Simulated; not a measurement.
**A self-consistent single point of a (001) slab of Mg (cut from a parent of space group no. 194; 4 atoms in the cell) with the program**

Computed with PBE (plane waves, PAW).

Input:

Input:
```yaml
crystal:
  lattice:
    - [3.098362, 0.000000, 0.000000]
    - [-1.549181, 2.683260, 0.000000]
    - [0.000000, 0.000000, 19.739200]
  atoms:
    - { symbol: Mg, position: [0.000000, 0.000000, 0.696036] }
    - { symbol: Mg, position: [0.000000, 0.000000, 0.434653] }
    - { symbol: Mg, position: [0.333333, 0.666667, 0.303964] }
    - { symbol: Mg, position: [0.666667, 0.333333, 0.565342] }
basis:
  ecutwfc: 420.0 eV
kpoints:
  mp_grid: { grid: [16, 16, 1] }
hamiltonian:
  xc: pbe
  pseudopotentials: { kind: paw }
efield:
  axis: 3
  dipole_correction: true
scf:
  occupations: { method: methfessel_paxton, width: 0.272 eV }
output:
  forces: true
  eigenvalues: true
```

The program printed (abridged):

```
WARN the atoms were moved onto the symmetric positions of the space group found under crystal.symmetry.tolerance 1.0e-5 (fractional …
WARN dft: RAYON_NUM_THREADS=1 ignored (pool sized by the plan → 1); use --threads N
Pseudopotentials: kind: paw
Pseudopotential: Mg, paw, valence charge 10
Crystal: 4 atoms, lattice volume = 164.106 Å³
Basis set: ecut = 420 eV, 3173 PW (Γ), exchange–correlation on 48×48×270 points (8 copies of the dense FFT grid, shifted against one another)
Bands: 24, of which v1, the nominal top of the filled ones, is band 20 counted from 1 (19 counted from 0)
Symmetry: 6 space group operations
Space group: P3m1 (ITA 156), of the structure as read, at distance tolerance 5.5e-5 Å
k-points: 30 of 256 (time reversal used)
Initial density: superposition of atomic densities (neutral atoms: chi_scale 0, normalization atom), corrected by the library's trained network
Initial wavefunctions: pseudopotential atomic-orbital guess
Eigensolver: davidson
Functional: x = pbe(κ = 0.804, μ = 0.2195149727645171), c = pbe(β = 0.06672455060314922)
SCF iter   1: F=—  HF=-7694.576951 eV  |F-HF|=—  |Δ(HF+E_count)|=         —  Δρ=7.82e-4  dr2=7.48e-3  ethr=1.77e-3  p=0.002 e·Å  D=1.72e-3 V/Å  ΔV_dip=-0.03 eV  dr2_dipole=4.61e-3  V_vac-E_F(+/−)=3.90/3.94 eV  ⟨swp⟩=6.4  Hψ=3433  notcnv=0
all-band conjugate gradients solve this SCF's bands
efield: sawtooth ramp at fractional position 0.9500 (placed from the atoms, in the widest stretch of the axis that holds none …
preconditioner: auto → LDOS
SCF iter   2: F=—  HF=-7694.577153 eV  |F-HF|=—  |Δ(HF+E_count)|=   2.02e-4  S|Δr|=    0.00e0  Δρ=2.42e-4  dr2=3.47e-4  ethr=1.87e-5  p=-0.000 e·Å  D=-6.19e-5 V/Å  ΔV_dip=0.00 eV  dr2_dipole=1.41e-4  V_vac-E_F(+/−)=3.84/3.84 eV  ⟨swp⟩=2.0  Hψ=1065  notcnv=0
SCF iter   3: F=—  HF=-7694.577178 eV  |F-HF|=—  |Δ(HF+E_count)|=   2.43e-5  S|Δr|=    0.00e0  Δρ=8.08e-5  dr2=1.86e-5  ethr=8.67e-7  p=0.000 e·Å  D=8.37e-5 V/Å  ΔV_dip=-0.00 eV  dr2_dipole=2.23e-6  V_vac-E_F(+/−)=3.82/3.82 eV  ⟨swp⟩=2.0  Hψ=827  notcnv=0
SCF iter   4: F=—  HF=-7694.577216 eV  |F-HF|=—  |Δ(HF+E_count)|=   3.83e-5  S|Δr|=    0.00e0  Δρ=1.79e-5  dr2=1.06e-6  ethr=4.65e-8  p=0.000 e·Å  D=3.99e-5 V/Å  ΔV_dip=-0.00 eV  dr2_dipole=8.11e-9  V_vac-E_F(+/−)=3.82/3.82 eV  ⟨swp⟩=2.0  Hψ=1307  notcnv=0
SCF iter   5: F=-7694.577216 eV  HF=-7694.577216 eV  |F-HF|=1.63e-8  |Δ(HF+E_count)|=   3.37e-7  S|Δr|=    0.00e0  Δρ=3.93e-6  dr2=6.47e-8  ethr=2.50e-10  p=0.000 e·Å  D=9.12e-5 V/Å  ΔV_dip=-0.00 eV  dr2_dipole=6.34e-9  V_vac-E_F(+/−)=3.81/3.82 eV  [...]
WARN: efield: at this solve's end the planar-averaged density reaches 1.11e-4 e/Å³ inside the ramp window [0.8993, 0.1007] (bound 1e-5 e/Å³) …
SCF 1 converged in 5 iterations: F = -7694.577216 eV  dr2 = 6.47e-8
SCF converged after 5 iterations
Stability not checked (fill_not_monotonic)
Free energy (F): -7694.577216 eV
Harris-Foulkes:  -7694.577216 eV  (|F-HF|=1.63e-8)
Internal energy: -7694.571638 eV  (E = F + TS)
E sigma→0 (E₀):  -7694.575822 eV
Entropy (-TS):   -0.005579 eV (-1.395 meV/atom)
Fermi energy:    1.485435 eV
Dipole field:    D = 0.000209 V/Å  (p = 0.000190 e·Å, saw-weighted, corrected)
Work function:   Φ+ = withheld (plateau slope 1.1e-2 eV/Å)   Φ− = 3.8178 eV
Levels:          The Fermi level and band energies are counted from a zero that moves with the ramp; work functions are not
Vacuum region:   at the solve's end the planar-averaged density reaches 1.11e-4 e/Å³ inside the ramp window [0.8993, 0.1007] (bound 1e-5 e/Å³)
--- Per-component energies (eV) ---
  E_band       = -1592.840922
  E_kinetic    = 299.647734
  E_local      = -20130.532680  (includes V_loc(G=0)·N_el)
  E_nonlocal   = 383.054723
  E_hartree    = 9056.841887
  E_xc         = -113.456980
  E_vxc        = -146.346764  (∫ρ·V_xc dr)
  E_paw        = -1169.761867  (= ΣΔE_a)
  E_vpaw       = -112.344068  (= ΣTr[D̂ρ^β])
  E_aug_tail   = -0.000012  (compensation charges beyond the density's cutoff)
  E_efield     = 0.000000  (sawtooth field / dipole correction)
  E_vefield    = 0.000000  (∫n·V_field dr)
  E_ewald      = 3979.635557
  E_smearing   = -0.005579  (= −TS)
  E_closure    = -0.000000  (closes the sum)
  Σ components = -7694.577216   (vs F -7694.577216, Δ=0.00e0)
--- Forces (eV/Å), atoms counted from 1 ---
  atom   1  Mg    -0.00000000    -0.00000000     0.15336083
  atom   2  Mg     0.00000000     0.00000000     0.00117572
  atom   3  Mg    -0.00000000    -0.00000000    -0.17463405
  atom   4  Mg     0.00000000     0.00000000     0.02009992
  max |Σ_I F_I| component: 2.42e-6 eV/Å
--- Band table (eV; the first three rows and the last of 30) ---
  k-point 0: bands = ["-74.5168", "-74.5093", "-74.3474", "-74.3429", "-41.2973", "-41.2904", "-41.2410", "-41.2410", "-41.2327", "-41.2327", "-41.1132", "-41.0929", "-41.0815", "-41.0815", "-41.0765", "-41.0765", "-5.4093", "-4.5773", "-3.2554", [...]
  k-point 1: bands = ["-74.5167", "-74.5092", "-74.3472", "-74.3428", "-41.2971", "-41.2902", "-41.2423", "-41.2413", "-41.2340", "-41.2330", "-41.1129", "-41.0930", "-41.0827", "-41.0818", "-41.0778", "-41.0768", "-5.3272", "-4.4959", "-3.1749", [...]
  k-point 2: bands = ["-74.5164", "-74.5088", "-74.3469", "-74.3425", "-41.2967", "-41.2897", "-41.2459", "-41.2422", "-41.2377", "-41.2339", "-41.1121", "-41.0935", "-41.0859", "-41.0828", "-41.0814", "-41.0777", "-5.0818", "-4.2523", "-2.9338", [...]
  k-point 29: bands = ["-74.5135", "-74.5060", "-74.3439", "-74.3398", "-41.2923", "-41.2853", "-41.2665", "-41.2624", "-41.2583", "-41.2542", "-41.1087", "-41.1068", "-41.1047", "-41.0991", "-41.0952", "-41.0932", "0.4916", "1.2198", "1.6319", [...]
```

The run converged in 5 iterations.

The starting cell comes from a database of computed structures (which also holds hypothetical and non-ambient phases and stackings), without a prior relaxation at this level. The slab is cut from that crystal, and its faces are unrelaxed. Its lattice was rescaled in the plane by a random factor within 2.5 % of one.
